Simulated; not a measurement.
Start of a relaxation of TiSe2 on PtS2 (PtS2 octahedral (1T); TiSe2 octahedral (1T); facing atoms over hollows or bridges; layers strained to one cell):

```xyz
6
Lattice="3.5413 0.0000 0.0000 -1.7707 3.0669 0.0000 0.0000 0.0000 26.6600" Properties=species:S:1:pos:R:3 pbc="T T T"
S      1.7707     1.0223     9.0000
Pt     0.0000     0.0000    10.2300
S      0.0000     2.0446    11.4600
Se     0.0000     0.0000    14.5600
Ti     0.0000     2.0446    16.1100
Se     1.7707     1.0223    17.6600
```

Calculation: PBE+D3(BJ) (plane waves to 420 eV, PAW). Scalar-relativistic, without spin–orbit coupling; the runs are not spin-polarised. Its k-point mesh 15×15×1, Fermi–Dirac width 0.05 eV. A dipole correction is on.

Held fixed: the whole cell; free forces relaxed under 0.012 eV/Å.

Task: What does it relax into, and how much energy is released?

Result: The energy falls by 0.008 eV, and the end has space group P3m1, which the start had and the run cannot lower; the largest move of an atom within the cell is 0.082 Å (Se6).

```xyz
6
Lattice="3.5413 0.0000 0.0000 -1.7707 3.0669 0.0000 0.0000 0.0000 26.6600" Properties=species:S:1:pos:R:3 pbc="T T T"
S      1.7707     1.0223     9.0607
Pt     0.0000     0.0000    10.3031
S      0.0000     2.0446    11.5407
Se     0.0000     0.0000    14.5033
Ti     0.0000     2.0446    16.0345
Se     1.7707     1.0223    17.5776
```
